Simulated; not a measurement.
We look at the energy of one form of BaTiO3 over another. The value is E(A) − E(B), in meV per atom.

A: BaTiO3 (R3m), 5 atoms in the cell; spin state with PBE: run without spin.
```
BaTiO3
1.0
    2.86366     1.65333     2.35730
   -2.86366     1.65333     2.35730
    0.00000    -3.30667     2.35730
Ba Ti O
1 1 3
Direct
  0.00632   0.00632   0.00632
  0.52059   0.52059   0.52059
  0.48954   0.48954   0.97879
  0.48954   0.97879   0.48954
  0.97879   0.48954   0.48954
```

B: BaTiO3 (cubic perovskite, Pm-3m), 5 atoms in the cell; spin state with PBE: run without spin. Conventional cell: a = 4.0194 Å, b = 4.0194 Å, c = 4.0194 Å, α = 90.00°, β = 90.00°, γ = 90.00°.

The program with PAW potentials; structures come from PBE relaxations, nuclei static, no net charge. The program runs with its PAW set soft_1. Other levels take these structures, unless marked own geometry. The lattices are those relaxed with PBE, so at other levels the solids can be strained, which adds to the spread. A dispersion term (D3(BJ), or D4 for r2SCAN) was computed beside these levels and is taken off wherever the name lacks it. Space groups of crystals are read within 0.01 Å. Spin-orbit coupling is left out.

Levels: LDA, PBEsol, r2SCAN, r2SCAN+D4, r2SCAN (own geometry).

**Question.** Do the levels agree on which is lower?

**Answer.** BaTiO3 (cubic perovskite, Pm-3m) (B): LDA (7); too close to call: PBEsol (-1); BaTiO3 (R3m) (A): r2SCAN (-8), r2SCAN+D4 (-5), r2SCAN (own geometry) (-9) (values in meV/atom; within 2 meV/atom of zero counts as too close to call). The levels shown span 16 meV/atom, from r2SCAN (own geometry) (-9) to LDA (7). They disagree on the sign.
